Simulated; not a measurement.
A 32-atom cell of (Si,Ge) started in the diamond structure, site fractions Si 0.500, Ge 0.500, short-range order -0.62 in the first shell of the mixed sites (0 is random, a negative value favours unlike neighbours), space group Fmm2 at the end, an ordered arrangement that its symmetry holds. The mixed sublattice has 32 sites.

The mixing enthalpy is taken against the end members in the diamond type, relaxed in the same cell and mesh.

Computed with PBE (plane waves to 420 eV, PAW). No spin–orbit coupling; PBE gaps are too small against experiment. Its k-point mesh 3×3×3, Fermi–Dirac width 0.01 eV.

| cell | energy at zero smearing (eV) |
|---|---|
| Si | -20345.921 |
| Ge | -137439.454 |
| GeSi | -78891.989 |

Question: Work out the mixing enthalpy per mixed site and the interaction parameter Ω of a regular solution.

Answer: With x = 16/32 of the second end member, ΔH = [-78891.989 − 16/32 × (-20345.921) − 16/32 × (-137439.454)] / 32 = 22 meV against the separate end members. Ω = ΔH / x(1 − x) = 87 meV.
